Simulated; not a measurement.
Si (diamond structure), Σ27 (115) [1-10] symmetric tilt. One Sb atom replaces one Si atom in a bicrystal of 88 atoms (one solute to 78 Å² of one boundary, a high coverage; the cell is one period thick along the tilt axis, so the Sb atoms form rows with a spacing of only 3.9 Å, and the energies are those of such rows, not of lone solutes); atoms relaxed, cell held. Energies count from the site farthest from both boundaries, which lies only 5.5 Å away; negative means that the solute is drawn to the site. The cell is neutral, and spin is allowed where the electrons are odd. k-points: Γ-centred 1×6×1 mesh; occupations: Fermi-Dirac, 0.050 eV; spin-polarised, moments started parallel. Scalar-relativistic, no spin-orbit coupling.

Sites tried, by distance from the nearest boundary plane (Å): 0.63, 0.63, 1.08, 2.08.

Does Sb segregate by the program with PBE, and with what energy at each site?

0.63 Å: 0.34 eV; 0.63 Å: 0.34 eV; 1.08 Å: -0.57 eV; 2.08 Å: 0.24 eV. The most favoured site tried binds it by 0.57 eV.
